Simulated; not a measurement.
System: fluorite PtAl₂. Method: PBE (plane waves, PAW).

Numerical settings: plane-wave cutoff 500 eV, 18×18×1 k mesh (along the axes of the cell as run), Fermi–Dirac smearing 0.1 eV, scalar-relativistic PAW data made under PBE.

**Question.** Give the computed surface energy of the (111) face and work function of the (111) face.

**Answer.** 
* **surface energy of the (111) face**: 1.14 J/m²
* **work function of the (111) face**: 4.20 eV

The slab of 18 atoms is relaxed and unreconstructed.

Spin–orbit coupling is not included.

Computed values are for the static lattice.

Computing time: about 18 core-minutes (a rough figure).
